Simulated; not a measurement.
## A computed series for CsPbCl3: response to strain

Base system: CsPbCl₃ in the cubic perovskite structure (space group Pm-3m, No. 221; a = 5.736 Å). Axes: x, y, z lie along the cube axes.

Strains are applied to the cell and any free atomic positions relax; under biaxial strain the out-of-plane vector relaxes too.

Computed with PBE (plane waves to 420 eV, PAW, spin-orbit coupling left out).

Notes on the quantities. energy relative to the base: free energy F.

```tsv
biaxial strain, plane normal [001], relaxed out of plane (%)	energy relative to the base (meV/atom)
-3	13.0
-2.4	8.1
-1.8	4.5
-1.2	?
-0.6	0.5
0	0.0
```

**Question.** Fit ΔE = Aε² + Bε³ (ε in %) to the rows shown and predict the withheld row.

**Answer.** Least squares on the printed values gives A = 1.29 and B = -0.052 meV/atom (largest residual 0.0 meV/atom); this predicts 1.9 meV/atom, and the run gives 1.9 meV/atom, in agreement.

Stability against distortions was not tested. Many cubic perovskites are stable only at high temperature; tilts and polar distortions were not tested. This is not the structure that CsPbCl3 has at room temperature and ambient pressure.

The program is a quantum-chemistry and plane-wave code.
